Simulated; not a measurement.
Input:

End structure of the (101) surface of TiAl3 in its 1x1 cell (cut with top plane Al, bottom plane Al), outermost plane spacing 0.88 Å in the ideal cut (one of several cuts of this face), with 1 Al a cell over the bulk's ratio:

```yaml
crystal:
  lattice:
    - [3.84619, 0.00000, 0.00000]
    - [1.92309, 4.71930, 0.00000]
    - [0.00000, 0.00000, 27.00000]
  atoms:
    - { symbol: Al, position: [0.54149, 0.91698, 0.31003] }
    - { symbol: Al, position: [0.86209, 0.27577, 0.33667] }
    - { symbol: Ti, position: [0.16418, 0.67159, 0.36888] }
    - { symbol: Al, position: [0.45433, 0.09128, 0.40370] }
    - { symbol: Al, position: [0.74598, 0.50802, 0.43486] }
    - { symbol: Al, position: [0.04024, 0.91953, 0.46745] }
    - { symbol: Ti, position: [0.33211, 0.33579, 0.50000] }
    - { symbol: Al, position: [0.62397, 0.75205, 0.53255] }
    - { symbol: Al, position: [0.91823, 0.16356, 0.56514] }
    - { symbol: Al, position: [0.20988, 0.58030, 0.59630] }
    - { symbol: Ti, position: [0.50003, 0.99999, 0.63112] }
    - { symbol: Al, position: [0.80212, 0.39581, 0.66333] }
    - { symbol: Al, position: [0.12272, 0.75460, 0.68997] }
```

Slab: 13 atoms, Al10Ti3, 10.5 Å thick at the start; k 11x8x1, smearing 0.1 eV, dipole-corrected; all atoms relaxed; held to the part of the start's symmetry that mesh and held atoms allow; no spin, no spin-orbit, no U.

### Question
What work function of the top face does the program with PBE give?

### Answer
4.00 eV
